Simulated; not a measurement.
Start of a relaxation of BP/AlN zinc blende (001) superlattice Al5B7N6P6 on BP, with like interfaces (AlN held in this type, which need not be the stable form):

```
CELL_PARAMETERS angstrom
      3.21619     0.00000     0.00000
      0.00000     3.21619     0.00000
      0.00000     0.00000    26.58994
ATOMIC_POSITIONS crystal
  B  0.00000 0.00000 0.00000
  P  0.50000 0.00000 0.04277
  B  0.50000 0.50000 0.08553
  P  0.00000 0.50000 0.12830
  B  0.00000 0.00000 0.17106
  P  0.50000 0.00000 0.21383
  B  0.50000 0.50000 0.25659
  P  0.00000 0.50000 0.29936
  B  0.00000 0.00000 0.34212
  P  0.50000 0.00000 0.38489
  B  0.50000 0.50000 0.42765
  P  0.00000 0.50000 0.47042
  B  0.00000 0.00000 0.51318
  N  0.50000 0.00000 0.55475
  Al 0.50000 0.50000 0.59512
  N  0.00000 0.50000 0.63549
  Al 0.00000 0.00000 0.67585
  N  0.50000 0.00000 0.71622
  Al 0.50000 0.50000 0.75659
  N  0.00000 0.50000 0.79696
  Al 0.00000 0.00000 0.83733
  N  0.50000 0.00000 0.87770
  Al 0.50000 0.50000 0.91806
  N  0.00000 0.50000 0.95843
```

Level of theory: PBE (plane waves to 420 eV, PAW). Spin–orbit coupling is left out. Its k-point mesh 7×7×1, Fermi–Dirac width 0.01 eV.

Held fixed: cell quantities a, b, angles; free forces relaxed under 0.02 eV/Å.

Task: What does it relax into, and how much energy is released?

Result: The energy falls by 0.805 eV, and the end has space group P-4m2, which the start had and the run cannot lower.

```
CELL_PARAMETERS angstrom
      3.21619     0.00000     0.00000
      0.00000     3.21619     0.00000
      0.00000     0.00000    25.86350
ATOMIC_POSITIONS crystal
  B  0.00000 0.00000 0.99315
  P  0.50000 0.00000 0.03712
  B  0.50000 0.50000 0.08079
  P  0.00000 0.50000 0.12475
  B  0.00000 0.00000 0.16869
  P  0.50000 0.00000 0.21264
  B  0.50000 0.50000 0.25659
  P  0.00000 0.50000 0.30054
  B  0.00000 0.00000 0.34449
  P  0.50000 0.00000 0.38844
  B  0.50000 0.50000 0.43240
  P  0.00000 0.50000 0.47606
  B  0.00000 0.00000 0.52003
  N  0.50000 0.00000 0.55278
  Al 0.50000 0.50000 0.59308
  N  0.00000 0.50000 0.63372
  Al 0.00000 0.00000 0.67468
  N  0.50000 0.00000 0.71564
  Al 0.50000 0.50000 0.75659
  N  0.00000 0.50000 0.79754
  Al 0.00000 0.00000 0.83850
  N  0.50000 0.00000 0.87946
  Al 0.50000 0.50000 0.92011
  N  0.00000 0.50000 0.96041
```
